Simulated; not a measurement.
Take NbN in the rock salt structure (space group Fm-3m, No. 225; a = 4.380 Å) as the base.

One thing is altered: full substitution Nb → Al, then cell and atoms are relaxed.

Levels (PAW): PBEsol (420 eV, no SOC); r2SCAN (500 eV, spin-orbit coupling left out).

The geometry is relaxed with PBEsol.

| Quantity | Value |
|---|---|
| PBEsol lowest conduction level above the VBM at special points | X 4.55 eV; Γ 5.63 eV; U 5.76 eV; K 5.76 eV |
| PBEsol gap character | indirect, Γ → X |
| PBEsol smallest direct gap | 5.63 eV |
| PBEsol hole mass | 0.33, 0.91, 0.91 mₑ (at Γ) |

Q: What does r2SCAN give at this geometry for the lowest conduction level above the VBM at special points, gap character, smallest direct gap and hole mass?

A: The lowest conduction level above the VBM at special points becomes X 5.47 eV; Γ 6.45 eV; U 6.70 eV; K 6.70 eV (PBEsol: X 4.55 eV; Γ 5.63 eV; U 5.76 eV; K 5.76 eV); the gap character is still indirect, Γ → X; the smallest direct gap increases by 0.82 eV (5.63 eV → 6.45 eV); the hole mass (degenerate bands, along [100]) goes from 0.33, 0.91, 0.91 mₑ (at Γ) to 0.33, 0.90, 0.90 mₑ (at Γ).

Single points use the geometry relaxed with PBEsol. Effective masses come from finite differences of ±0.01 Å⁻¹. Stability against distortions was not tested. For AlN in this form, whether it has been made was not checked. The final runs are not spin-polarised. This is not the structure that AlN has at room temperature and ambient pressure.
